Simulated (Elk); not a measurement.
A self-consistent single point of Si (Fd-3m, 2 atoms in the cell) with Elk.

Method: PBEsol, all-electron FP-LAPW, Elk's shipped species files, APW+lo basis with extra local orbitals (Elk 10.2.4).

```
Si
1.0
    0.00000     2.72185     2.72185
    2.72185     0.00000     2.72185
    2.72185     2.72185     0.00000
Si
2
Direct
  0.25000   0.25000   0.25000
  0.00000   0.00000   0.00000
```

Reference input (self-consistent single point, DFT, PBE, all-electron FP-LAPW, Elk's shipped species files, APW+lo basis with extra local orbitals): xctype = 20; rgkmax = 8; swidth = 0.00183747 Ha; ngridk = 8 8 8; gmaxvr = 14 1/bohr; nxlo = 2; lorbcnd = true; lmaxi = 3; maxscl = 100. This run's input differs from it in these lines:

```diff
@@ -4,3 +4,3 @@
 xctype
-  20
+  22
```

Output (repeated stretches shortened):

```
│ Self-consistent loop started │
│ Loop number : 1 │
 total energy                :     -581.941685379
│ Loop number : 2 │
 total energy                :     -581.910898099
RMS change in Kohn-Sham potential (target) :   0.5582741691     (  0.1000000000E-05)
Absolute change in total energy (target)   :   0.3078727977E-01 (  0.1000000000E-03)
│ Loop number : 3 │
 total energy                :     -580.428887258
RMS change in Kohn-Sham potential (target) :   0.2911492484     (  0.1000000000E-05)
Absolute change in total energy (target)   :    1.489707662     (  0.1000000000E-03)
│ Loop number : 4 │
   [... lines left out ...]
Absolute change in total energy (target)   :   0.4765484275E-03 (  0.1000000000E-03)
│ Loop number : 12 │
 total energy                :     -579.067419802
RMS change in Kohn-Sham potential (target) :   0.4440869218E-06 (  0.1000000000E-05)
Absolute change in total energy (target)   :   0.1815512795E-03 (  0.1000000000E-03)
│ Loop number : 13 │
 total energy                :     -579.067410419
RMS change in Kohn-Sham potential (target) :   0.1907184987E-06 (  0.1000000000E-05)
Absolute change in total energy (target)   :   0.5477165928E-04 (  0.1000000000E-03)
Convergence targets achieved

│ Loop number : 14 │

Energies :
 Fermi                       :     0.209956853420
 total energy                :     -579.067408504

Density of states at Fermi energy :   0.1065392988
 (states/Hartree/unit cell)

Estimated indirect band gap :   0.1918730676E-01
 from k-point      1 to k-point     18
Estimated direct band gap   :   0.9281476050E-01
 at k-point      1

Charges :
 core                        :    20.00000000
 valence                     :    8.000000000
 interstitial                :    3.423210058
 muffin-tins (core leakage)
  species :    1 (Si)
   atom    1                 :    12.28839497     (  0.1364873174E-02)
   atom    2                 :    12.28839497     (  0.1364873174E-02)
 total in muffin-tins        :    24.57678994
 total calculated charge     :    27.99245308
 total charge                :    28.00000000
 error                       :   0.7546924788E-02

│ Self-consistent loop stopped │
```

The run converged in 14 iterations. The count includes the last loop, which Elk runs after its targets are met. Against the reference run the gap on the mesh goes from 0.621 to 0.522 eV.

The starting cell comes from a database of computed structures (which also holds hypothetical and non-ambient phases and stackings), without a prior relaxation at this level. Values depend on the basis (sphere radii, cutoffs, local orbitals), which need not be converged.
